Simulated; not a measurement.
Starting structure for a constructed model of the (111)A surface of zinc-blende InAs, In-terminated, 2x2 Al adatom at T4 (bottom of the slab: 3 H on 4 bottom sites).

```
CELL_PARAMETERS angstrom
      8.74788     0.00000     0.00000
     -4.37394     7.57589     0.00000
      0.00000     0.00000    31.00000
ATOMIC_POSITIONS crystal
  As 0.00000 0.00000 0.31203
  As 0.50000 0.00000 0.31203
  As 0.00000 0.50000 0.31203
  As 0.50000 0.50000 0.31203
  In 0.33333 0.16667 0.34083
  In 0.83333 0.16667 0.34083
  In 0.33333 0.66667 0.34083
  In 0.83333 0.66667 0.34083
  As 0.33333 0.16667 0.42724
  As 0.83333 0.16667 0.42724
  As 0.33333 0.66667 0.42724
  As 0.83333 0.66667 0.42724
  In 0.16667 0.33333 0.45604
  In 0.66667 0.33333 0.45604
  In 0.16667 0.83333 0.45604
  In 0.66667 0.83333 0.45604
  As 0.16667 0.33333 0.54244
  As 0.66667 0.33333 0.54244
  As 0.16667 0.83333 0.54244
  As 0.66667 0.83333 0.54244
  In 0.00000 0.00000 0.57124
  In 0.50000 0.00000 0.57124
  In 0.00000 0.50000 0.57124
  In 0.50000 0.50000 0.57124
  As 0.00000 0.00000 0.65764
  As 0.50000 0.00000 0.65764
  As 0.00000 0.50000 0.65764
  As 0.50000 0.50000 0.65764
  In 0.33333 0.16667 0.68644
  In 0.83333 0.16667 0.68644
  In 0.33333 0.66667 0.68644
  In 0.83333 0.66667 0.68644
  H  0.00000 0.00000 0.26171
  H  0.50000 0.00000 0.26171
  H  0.00000 0.50000 0.26171
  Al 0.50000 0.00000 0.73829
```

All values below come from PBE (plane waves to 420 eV, PAW).

Model: 36-atom slab, 14.8 Å thick at the start with caps and adatoms, 3x3x1 mesh, Fermi-Dirac 0.025 eV, dipole correction, 8 atoms held, the rest relaxed; symmetry of the start imposed; no spin (no spin-polarised run to compare, though such a face may carry moments), no spin-orbit, no U. Held atoms (counted from 1): 9, 10, 11, 12, 13, 14, 15, 16.

Which atoms move most when this structure relaxes, how far, and what energy is gained?

the energy falls by 1.66 eV. In PBE it is, or lies within 0.01 eV a 1x1 cell of, the lowest of the 2 structures of its composition computed so far; subsurface sites and larger cells were not tried. Moves over a fifth of the largest (Å, atoms counted from 1):

```csv
atom,Δx,Δy,Δz
In32,0.00,0.00,-0.52
As4,0.00,0.00,-0.41
As26,0.00,0.00,-0.35
In22,0.00,0.00,-0.28
In29,0.16,-0.09,0.18
In30,-0.16,-0.09,0.19
In31,0.00,0.18,0.18
H34,0.03,0.02,0.26
H33,-0.03,0.02,0.25
H35,0.01,-0.03,0.25
As2,-0.04,-0.02,0.22
As1,0.04,-0.02,0.21
As3,0.00,0.05,0.21
In5,0.00,0.22,-0.01
In7,0.19,-0.11,-0.01
In8,-0.19,-0.11,0.01
As25,0.00,0.10,0.15
As27,0.09,-0.05,0.15
As28,-0.09,-0.05,0.14
```

Path of the relaxation:

| step | E − E_final (eV) |
|---|---|
| 1 | 1.663 |
| 2 | 0.763 |
| 3 | 0.282 |
| 4 | 0.028 |
| 5 | 0.005 |
| 6 | 0.000 |
| 7 | 0.000 |
